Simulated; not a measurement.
## Ga2O3: response to strain

The parent structure is Ga2O3 in the corundum structure (space group R-3c, No. 167; a = 5.0003 Å, c = 13.4488 Å (hexagonal axes)). Axes: x lies along a and z along c of the hexagonal cell.

Strains are applied to the cell and any free atomic positions relax.

Computed with PBEsol, PAW, 420 eV (spin-orbit coupling left out).

Notes on the quantities. energy relative to the base: free energy F. band gap: the base's is read along a band path, those of the strained cells only at the points of the 8×8×8 k-mesh, which can miss the valence band's top; differences of some 0.02 eV between rows are therefore no effect of strain.

```tsv
change	energy relative to the base	band gap	gap character	volume per atom
base	0 meV/atom	2.70 eV	–	9.71 Å³
tensor shear ε_xz = +0.80 %	(withheld)	2.71 eV	indirect, k = (0.125, 0, -1/4) in the run's primitive reciprocal basis → Γ	9.71 Å³
tensor shear ε_xz = +1.60 %	+2.5 meV/atom	2.71 eV	indirect, k = (0.125, 0, -1/4) in the run's primitive reciprocal basis → Γ	9.70 Å³
tensor shear ε_xz = +2.00 %	+4.0 meV/atom	2.70 eV	indirect, k = (0.125, 0, -1/4) in the run's primitive reciprocal basis → Γ	9.70 Å³
tensor shear ε_xz = +1.20 %	+1.4 meV/atom	2.71 eV	indirect, k = (0.125, 0, -1/4) in the run's primitive reciprocal basis → Γ	9.71 Å³
tensor shear ε_xz = +0.40 %	+0.2 meV/atom	2.72 eV	indirect, k = (0.125, 0, -0.125) in the run's primitive reciprocal basis → Γ	9.71 Å³
```

Complete the table.


- tensor shear ε_xz = +0.80 %, energy relative to the base: +0.6 meV/atom

Whether these cells are dynamically stable was not tested. k-point labels follow each cell's own Brillouin zone.
